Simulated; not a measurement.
## A computed series for MgSe: response to strain

The reference is MgSe in the rock salt structure (space group Fm-3m, No. 225; a = 5.391 Å). Axes: x, y, z lie along the cube axes.

Strains are applied to the cell and any free atomic positions relax.

Calculations: plane-wave PAW DFT at the LDA level (unnamed code 420 eV), no SOC.

Notes on the quantities. energy relative to the base: free energy F.

| uniaxial strain ε_zz (%) | energy relative to the base (meV/atom) |
|---|---|
| 0 | 0.0 |
| 0.5 | 0.2 |
| 1 | 0.8 |
| 1.5 | ? |
| 2 | 3.1 |
| 2.5 | 4.7 |
| 3 | 6.6 |

**Question.** Fit ΔE = Aε² + Bε³ (ε in %) to the rows shown and predict the withheld row.

**Answer.** Least squares on the printed values gives A = 0.850 and B = -0.039 meV/atom (largest residual 0.0 meV/atom); this predicts 1.8 meV/atom, and the run gives 1.8 meV/atom, in agreement.

Stability against distortions was not tested.
